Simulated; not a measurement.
Neutral vacancies and substitutions in the top plane and in the middle of a thin slab of the 1x1 (111) surface of fcc Ag, one in a 3x3 cell. Formation energies count from the elements' reference phases (gases for N, O, F, Cl, S8 for S). A negative difference means that the defect prefers the surface.

Method: PBE (plane waves to 420 eV, PAW).

```json
[
 {"defect": "Al on Ag", "at the surface (eV)": "[?]", "in the middle (eV)": "-0.12", "surface − middle (eV)": "[?]"},
 {"defect": "Co on Ag", "at the surface (eV)": "1.75", "in the middle (eV)": "1.45", "surface − middle (eV)": "0.30"},
 {"defect": "Mn on Ag", "at the surface (eV)": "0.99", "in the middle (eV)": "0.69", "surface − middle (eV)": "0.29"},
 {"defect": "Mo on Ag", "at the surface (eV)": "3.73", "in the middle (eV)": "3.04", "surface − middle (eV)": "0.69"},
 {"defect": "Ni on Ag", "at the surface (eV)": "1.05", "in the middle (eV)": "0.82", "surface − middle (eV)": "0.23"},
 {"defect": "Pt on Ag", "at the surface (eV)": "[?]", "in the middle (eV)": "0.06", "surface − middle (eV)": "[?]"},
 {"defect": "Ru on Ag", "at the surface (eV)": "2.66", "in the middle (eV)": "2.16", "surface − middle (eV)": "0.50"},
 {"defect": "Sn on Ag", "at the surface (eV)": "-0.31", "in the middle (eV)": "0.21", "surface − middle (eV)": "-0.53"},
 {"defect": "Ta on Ag", "at the surface (eV)": "3.07", "in the middle (eV)": "2.28", "surface − middle (eV)": "0.79"},
 {"defect": "Ti on Ag", "at the surface (eV)": "1.38", "in the middle (eV)": "0.78", "surface − middle (eV)": "0.60"},
 {"defect": "W on Ag", "at the surface (eV)": "4.49", "in the middle (eV)": "3.74", "surface − middle (eV)": "0.75"},
 {"defect": "Ag vacancy", "at the surface (eV)": "0.60", "in the middle (eV)": "0.67", "surface − middle (eV)": "-0.07"}
]
```

Problem. Some entries are withheld; supply them.

Solution. 
- Al on Ag, at the surface (eV): 0.01
- Al on Ag, surface − middle (eV): 0.14
- Pt on Ag, at the surface (eV): 0.20
- Pt on Ag, surface − middle (eV): 0.14
